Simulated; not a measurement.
SiC (Imm2), the program with r2SCAN with spin-orbit coupling, rigid bands: Condition of this run: uniaxial stress along [110] of -15 GPa (compression positive) (the target of the relaxation). band gap 1.34 eV, N_c = 4.96e18 cm⁻³ and N_v = 2.03e19 cm⁻³ at 300 K, conductivity masses along y (a = (0.04, 2.22, 2.15) Å; b = (2.22, 0.04, 2.15) Å; c = (2.26, 2.26, 0.00) Å) of 0.245 mₑ (electrons) and 0.679 mₑ (holes). Take k_BT = 0.02585 eV.

Question: Find the intrinsic carrier density and the intrinsic Fermi level.

Answer: n_i = √(N_c N_v) exp(−E_g/2k_BT) = 1.00e19 × exp(−25.92) = 5.6e7 cm⁻³. The level lies (k_BT/2) ln(N_v/N_c) = 18 meV from mid-gap (positive towards the conduction band). Each 0.1 eV added to the gap lowers n_i by a factor of 6.9.

Question: What built-in voltage has an abrupt junction with N_A = 1e17 and N_D = 1e17 cm⁻³, all dopants ionised?

Answer: V_bi = E_g/e − (k_BT/e) ln(N_c N_v/(N_A N_D)) = 1.34 − 0.02585 × 9.22 = 1.10 V. It follows the computed gap one for one.

Question: What thermal injection velocity √(2k_BT/πm) limits a ballistic channel along the direction named?

Answer: 1.09e7 cm/s for electrons and 6.53e6 cm/s for holes, a ratio of √(m_h/m_e) = 1.66, for dilute carriers.

Rigid, parabolic bands with the computed gap; masses take one relaxation time for all states. Geometry: cell and atoms relaxed with PBEsol.
